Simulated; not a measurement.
SnC (model structure, started from the zincblende type, F-43m, No. 216, 2 atoms in the cell), treated with HSE06 (plane waves, PAW).

Numerical settings: plane-wave cutoff 520 eV, 10×10×10 k mesh, scalar-relativistic PAW data made under PBE.

Cell (relaxed at this level):

```xyz
2
Lattice="0.0000 2.5143 2.5143 2.5143 0.0000 2.5143 2.5143 2.5143 0.0000" Properties=species:S:1:pos:R:3 pbc="T T T"
C      1.2572     1.2572     1.2572
Sn     0.0000     0.0000     0.0000
```

Q: Predict the Voigt–Reuss–Hill bulk modulus, polycrystal shear modulus (Hill average), Young modulus and Poisson ratio.

A: 
Voigt–Reuss–Hill bulk modulus: 144 GPa
polycrystal shear modulus (Hill average): 96.5 GPa
Young modulus: 237 GPa
Poisson ratio: 0.226

Note: the relaxation could raise the start's symmetry but not lower it, so the cell can be a saddle point.

Elastic constants are with the ions relaxed.

Spin–orbit coupling is not included.

A model structure was made by putting elements into a prototype or built by hand; it is no filed structure, need not be a known phase, and can be a saddle point held by its symmetry.

The program is a quantum-chemistry and plane-wave code.
